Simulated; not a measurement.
Here is the system:

```xyz
6
Lattice="4.8378 -0.0038 -0.0134 -0.0038 4.7882 -0.0112 -0.0090 -0.0075 3.1571" Properties=species:S:1:pos:R:3 pbc="T T T"
Sn     0.0000     0.0000     0.0000
Sn     2.4125     2.3884     1.5663
O      3.8985     3.8435     1.5539
O      0.9266     0.9334     1.5786
O      1.4844     3.3310    -0.0122
O      3.3497     1.4534    -0.0124
```

No spin polarisation.

All numbers come from PBEsol, scalar-relativistic without spin-orbit coupling. Settings: 6×6×8 k-points, 0.05 eV Fermi–Dirac smearing.

Predict the band gap, pressure and gap character.

The band gap is 0.99 eV, the pressure (mean of the normal stresses, compression positive) comes out as 0.77 GPa and the gap character is direct at Γ.

The cells carry an imposed strain or load. Whether these cells are dynamically stable was not tested. The cell was made from SnO$_{2}$ in the rutile structure (space group P4_2/mnm, No. 136) by this change: strain tensor (xx, yy, zz, yz, xz, xy) = (+1.44, +0.40, −1.71, −0.24, −0.28, −0.08) %.
